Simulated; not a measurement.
The parent structure is PtS2 in the CdI2 type structure (space group P-3m1, No. 164; a = 3.552 Å, c = 5.128 Å; layered, stacked along the Cartesian z axis).

Now apply this change: every Pt is replaced by Te; the structure is relaxed again.

Levels (PAW): r2SCAN+rVV10 (500 eV, without spin-orbit coupling); HSE06 (420 eV, scalar-relativistic without spin-orbit coupling).

The geometry is relaxed with r2SCAN+rVV10.

| Quantity | Value |
|---|---|
| r2SCAN+rVV10 lowest conduction level above the VBM at special points | A 0.37 eV; Γ 0.85 eV; M 1.51 eV |

### Question
Predict the lowest conduction level above the VBM at special points from HSE06.

### Answer
The lowest conduction level above the VBM at special points changes from A 0.37 eV; Γ 0.85 eV; M 1.51 eV to A 0.68 eV; Γ 1.20 eV; M 1.89 eV.

Single points use the geometry relaxed with r2SCAN+rVV10. HSE06 was sampled on its mesh, a few special points and the semilocal edge points, so its gap is an upper bound. The levels and masses belong to the bands next to the band gap. No phonon test of stability was made. As relaxed here, TeS2 is a hypothetical phase, not in the database extracts checked.
